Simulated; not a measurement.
Unnamed-code run on ZnGa2Se4 (I-4, 7 atoms in the cell): self-consistent single point.

Method of the run: PBEsol, PAW files made with PBE (plane waves; the unnamed code).

The change in words: lattice scaled by 0.98. Reference geometry:
```
Zn(GaSe2)2
1.0
   -2.73430     2.73430     5.38515
    2.73430    -2.73430     5.38515
    2.73430     2.73430    -5.38515
Zn Ga Se
1 2 4
Cartesian
  0.00000   0.00000   5.38515
  2.73430   0.00000   2.69258
  0.00000   0.00000   0.00000
 -1.32756   1.44541   3.96153
  1.44541   1.32756   6.80877
  4.06186   1.28890  -1.42362
  1.28890   1.40674   1.42362
```

Reference input (self-consistent single point, DFT, PBEsol, plane waves, PAW files made with PBE): basis.ecutwfc = 420 eV; kpoints.mp_grid.grid = 3 3 3; hamiltonian.xc = pbesol; hamiltonian.pseudopotentials = {kind: paw} (an earlier, softer set of the program's PAW files); scf.occupations.method = fermi_dirac; scf.occupations.width = 0.05 eV. This run's input differs from it in these lines:

```diff
@@ -3,5 +3,5 @@
   lattice:
-    - [-2.734302, 2.734302, 5.385151]
-    - [2.734302, -2.734302, 5.385151]
-    - [2.734302, 2.734302, -5.385151]
+    - [-2.679616, 2.679616, 5.277448]
+    - [2.679616, -2.679616, 5.277448]
+    - [2.679616, 2.679616, -5.277448]
   atoms:
```

Output (repeated stretches shortened):

```
SCF iter   1: F=—  HF=-32469.485829 eV  |F-HF|=—  |Δ(HF+E_count)|=         —  Δρ=5.99e-2  dr2=3.95e0  ethr=3.10e-3  ⟨swp⟩=6.2  Hψ=1424  notcnv=0
all-band conjugate gradients solve this SCF's bands
preconditioner: auto → Resta (q_TF=auto, 2.554 Å⁻¹)
SCF iter   2: F=—  HF=-32468.414790 eV  |F-HF|=—  |Δ(HF+E_count)|=    1.07e0  Δρ=2.38e-2  dr2=6.15e-1  ethr=3.10e-3  ⟨swp⟩=2.7  Hψ=641  notcnv=0  defer=29
   [... lines left out ...]
SCF iter   7: F=—  HF=-32468.106093 eV  |F-HF|=—  |Δ(HF+E_count)|=   1.58e-4  Δρ=2.47e-4  dr2=7.58e-5  ethr=3.53e-7  ⟨swp⟩=2.0  Hψ=529  notcnv=0  defer=29
SCF iter   8: F=—  HF=-32468.106163 eV  |F-HF|=—  |Δ(HF+E_count)|=   7.01e-5  Δρ=5.19e-5  dr2=5.22e-6  ethr=7.43e-8  ⟨swp⟩=2.0  Hψ=649  notcnv=0  defer=29
SCF iter   9: F=—  HF=-32468.106165 eV  |F-HF|=—  |Δ(HF+E_count)|=   1.97e-6  Δρ=1.99e-5  dr2=4.62e-7  ethr=5.12e-9  ⟨swp⟩=2.0  Hψ=649  notcnv=0  defer=29
SCF iter  10: F=-32468.106165 eV  HF=-32468.106165 eV  |F-HF|=2.41e-8  |Δ(HF+E_count)|=   7.16e-7  Δρ=4.53e-6  dr2=3.21e-8  ethr=9.80e-11  ⟨swp⟩=11.5  Hψ=2038  notcnv=0
SCF 1 converged in 10 iterations: F = -32468.106165 eV  dr2 = 3.21e-8
Free energy (F): -32468.106165 eV
Internal energy: -32468.106165 eV  (E = F + TS)
E sigma→0 (E₀):  -32468.106165 eV
Fermi energy:    8.739697 eV
--- Forces (eV/Å), atoms counted from 1 ---
  atom   1  Zn     0.00000000    -0.00000000    -0.00000000
  atom   2  Ga    -0.00000000    -0.00000000     0.00000000
  atom   3  Ga    -0.00000000    -0.00000000     0.00000000
  atom   4  Se     0.68438313     0.35563854    -0.39169579
  atom   5  Se     0.35563854    -0.68438313     0.39169579
  atom   6  Se    -0.68438313    -0.35563854    -0.39169579
  atom   7  Se    -0.35563854     0.68438313     0.39169579
--- Stress (GPa, compression-positive) ---
        7.991189      -0.000001      -0.000000
        0.000001       7.991189       0.000000
       -0.000000       0.000000       7.681850
  P = ⅓ Tr σ = 7.8881 GPa (78.881 kbar)
  The stress holds the Pulay correction. Without it, at fixed plane waves, as pw.x and ABINIT print it: P = 7.8527 GPa
```

The run converged in 10 iterations. Against the reference run the free energy rises by 43.7 meV/atom, the pressure goes from 2.73 to 7.89 GPa, the largest force goes from 0.431 to 0.865 eV/Å and the gap on the mesh goes from 1.631 to 1.888 eV.

The starting cell comes from a database of computed structures (which also holds hypothetical and non-ambient phases and stackings), without a prior relaxation at this level. Its lattice was rescaled by a random factor within 2.5 % of one. For this run, on top of that: lattice scaled by 0.98. With a pressure of about 8 GPa the cell is away from its equilibrium volume at this level. The unnamed code's pressure includes its estimate of the finite-basis (Pulay) stress.

Keys are those of the unnamed code.
